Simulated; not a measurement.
Partial pair distribution functions of a relaxed model of amorphous Nb16O40, broadened by 0.06 Å; density 4.22 g/cm³. Computed with PBE, scalar-relativistic without spin-orbit coupling (plane waves to 420 eV, PAW).

It comes from a melt-quench run on a machine-learned potential (CHGNet), relaxed afterwards by DFT. O atoms were pushed apart under 1.9 Å during the dynamics, to hinder bonds among them. It is the lowest in DFT energy of 2 quenches. It is a model cell: composition and starting density were chosen by hand, and all elements were melted together. No dispersion term was used. Its density started from a set value of 4.22 and ended at 4.22 g/cm³. Cooling (nominally 84 K/ps over its main leg) ran many orders faster than in experiment, which tends to leave more defects and strain. Values belong to this one cell and scatter from quench to quench. The volume was held where the preparation left it, at a PBE pressure of 1.1 GPa. Stress components on the final sampling reach 2.1 GPa. On a 2×2×2 Γ-centred mesh force components of up to 0.17 eV/Å stay, since the relaxation ran on the zone centre alone.

```
r (Å)  g Nb-O  g Nb-Nb  g O-O
-----  ------  -------  -----
1.60     0.00     0.00   0.00
1.70     0.31     0.00   0.00
1.80     3.83     0.00   0.00
1.90     8.17     0.00   0.00
2.00     5.80     0.00   0.00
2.10     3.10     0.00   0.00
2.20     1.34     0.00   0.00
2.30     0.57     0.00   0.05
2.40     0.48     0.00   0.53
2.50     0.19     0.00   1.37
2.60     0.08     0.00   2.05
2.70     0.09     0.00   2.82
2.80     0.05     0.00   3.40
2.90     0.09     0.01   2.43
3.00     0.22     0.30   1.59
3.10     0.28     1.14   1.09
3.20     0.27     0.81   1.34
3.30     0.31     1.13   1.05
3.40     0.36     2.51   0.69
3.50     0.44     2.83   0.46
3.60     0.75     2.16   0.35
3.70     1.03     2.69   0.65
3.80     0.86     2.62   0.79
3.90     1.15     1.60   0.82
4.00     1.35     0.94   0.79
4.10     1.09     0.56   0.63
4.20     1.15     0.43   0.59
4.30     1.65     0.34   0.59
4.40     1.82     0.15   0.71
4.50     1.53     0.24   0.79
4.60     1.49     0.49   0.89
4.70     1.18     0.93   1.20
```

Within 2.58 Å each Nb has 5.62 O neighbours on average.
